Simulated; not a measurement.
Start of a relaxation of cubic SrTiO3 (0 0 1) on silicon (0 0 1) (film strained to the substrate, faces as cut), prepared with a machine-learned potential:

```yaml
crystal:
  lattice:
    - [3.86787, 0.00000, 0.00947]
    - [0.00000, 3.86787, -0.02041]
    - [-0.57141, -0.80229, 29.59020]
  atoms:
    - { symbol: Si, position: [0.97328, 0.99005, 0.08222] }
    - { symbol: Si, position: [0.45752, 0.94285, 0.03609] }
    - { symbol: Si, position: [0.50549, 0.51690, 0.17434] }
    - { symbol: Si, position: [0.99460, 0.50483, 0.12822] }
    - { symbol: Si, position: [0.02771, 0.03978, 0.26627] }
    - { symbol: Si, position: [0.51993, 0.02846, 0.22024] }
    - { symbol: Si, position: [0.53792, 0.55925, 0.35817] }
    - { symbol: Si, position: [0.03370, 0.55062, 0.31222] }
    - { symbol: Si, position: [0.03404, 0.07696, 0.45002] }
    - { symbol: Si, position: [0.53397, 0.06989, 0.40384] }
    - { symbol: Si, position: [0.52055, 0.67584, 0.53808] }
    - { symbol: Si, position: [0.01543, 0.59205, 0.49565] }
    - { symbol: Sr, position: [0.89777, 0.35683, 0.68157] }
    - { symbol: Ti, position: [0.38379, 0.85213, 0.61778] }
    - { symbol: O, position: [0.89721, 0.83644, 0.62595] }
    - { symbol: O, position: [0.39488, 0.33650, 0.62643] }
    - { symbol: O, position: [0.40012, 0.85547, 0.69431] }
    - { symbol: Sr, position: [0.91096, 0.39058, 0.82475] }
    - { symbol: Ti, position: [0.40379, 0.87379, 0.75567] }
    - { symbol: O, position: [0.90181, 0.87619, 0.76579] }
    - { symbol: O, position: [0.39893, 0.37629, 0.76583] }
    - { symbol: O, position: [0.41281, 0.89587, 0.83573] }
    - { symbol: Sr, position: [0.93469, 0.42948, 0.96448] }
    - { symbol: Ti, position: [0.42329, 0.91167, 0.89698] }
    - { symbol: O, position: [0.92510, 0.91540, 0.90535] }
    - { symbol: O, position: [0.42650, 0.41452, 0.90548] }
    - { symbol: O, position: [0.43590, 0.93304, 0.97864] }
```

The numbers are results of PBE (plane waves to 420 eV, PAW), not measurements. Spin–orbit coupling is left out; the runs are not spin-polarised. Its k-point mesh 6×6×1, Fermi–Dirac width 0.05 eV.

Held fixed: cell quantities a, b, gamma; free forces relaxed under 0.04 eV/Å.

Task: What does it relax into, and how much energy is released?

Result: The energy falls by 0.539 eV, and the end has space group P1.

```yaml
crystal:
  lattice:
    - [3.86762, 0.00043, 0.04502]
    - [0.00037, 3.86724, -0.07293]
    - [-0.30185, -1.19889, 30.57062]
  atoms:
    - { symbol: Si, position: [0.95466, 0.04498, 0.08282] }
    - { symbol: Si, position: [0.45524, 0.91987, 0.04178] }
    - { symbol: Si, position: [0.45295, 0.58022, 0.17346] }
    - { symbol: Si, position: [0.95361, 0.56557, 0.12869] }
    - { symbol: Si, position: [0.95148, 0.12283, 0.26273] }
    - { symbol: Si, position: [0.45217, 0.10149, 0.21815] }
    - { symbol: Si, position: [0.45011, 0.66394, 0.35196] }
    - { symbol: Si, position: [0.95086, 0.64359, 0.30736] }
    - { symbol: Si, position: [0.94861, 0.20544, 0.44130] }
    - { symbol: Si, position: [0.44941, 0.18453, 0.39655] }
    - { symbol: Si, position: [0.44674, 0.73955, 0.52974] }
    - { symbol: Si, position: [0.94750, 0.72669, 0.48655] }
    - { symbol: Sr, position: [0.95919, 0.27227, 0.68096] }
    - { symbol: Ti, position: [0.44436, 0.76440, 0.61483] }
    - { symbol: O, position: [0.96706, 0.73876, 0.62508] }
    - { symbol: O, position: [0.46417, 0.23684, 0.62951] }
    - { symbol: O, position: [0.46243, 0.77370, 0.69937] }
    - { symbol: Sr, position: [0.96001, 0.33198, 0.82365] }
    - { symbol: Ti, position: [0.46048, 0.80198, 0.75729] }
    - { symbol: O, position: [0.96092, 0.80641, 0.76948] }
    - { symbol: O, position: [0.46110, 0.30680, 0.76959] }
    - { symbol: O, position: [0.45953, 0.84083, 0.84169] }
    - { symbol: Sr, position: [0.95753, 0.39559, 0.96596] }
    - { symbol: Ti, position: [0.45886, 0.86749, 0.89954] }
    - { symbol: O, position: [0.95818, 0.87307, 0.91229] }
    - { symbol: O, position: [0.45805, 0.37391, 0.91228] }
    - { symbol: O, position: [0.45648, 0.91895, 0.98750] }
```
